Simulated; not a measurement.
Take Si in the diamond structure (space group Fd-3m, No. 227; a = 5.4441 Å) as the base. Axes: x, y, z lie along the cube axes.

Structures relaxed with plane-wave PAW DFT at the r2SCAN level (unnamed code 500 eV), without spin-orbit coupling, earlier PAW set.

Base:

Simulated powder pattern, Mo Kα, λ = 0.71073 Å (kinematic, ideal powder, no thermal factors, no anomalous dispersion; the 8 strongest lines at most, above 2 %, up to 2θ = 40°):

```tsv
2θ (°)	I/Imax (%)	hkl
12.98	100	(111)
21.28	75	(220)
25.01	47	(311)
30.27	13	(400)
33.06	20	(331)
37.30	27	(422)
39.65	14	(511)
```

Modification: strain tensor (xx, yy, zz, yz, xz, xy) = (−1.22, −1.92, −1.32, +0.31, +0.11, +0.50) %, atoms relaxed at fixed cell.

Where do the lines fall after the change?


Simulated powder pattern, Mo Kα, λ = 0.71073 Å (kinematic, ideal powder, no thermal factors, no anomalous dispersion; the 8 strongest lines at most, above 2 %, up to 2θ = 40°):

```tsv
2θ (°)	I/Imax (%)	hkl
13.10	100	(111)
13.17	100	(1 1 -1)
13.21	100	(-1 1 1)
13.24	100	(1 -1 1)
21.51	50	(220)
21.53	50	(202)
21.57	100	(022)
25.41	62	(1 1 -3)
```

The indices refer to the base's conventional cell; one index is shown for lines that coincide. The space group is now P-1 (No. 2).

Whether these cells are dynamically stable was not tested.
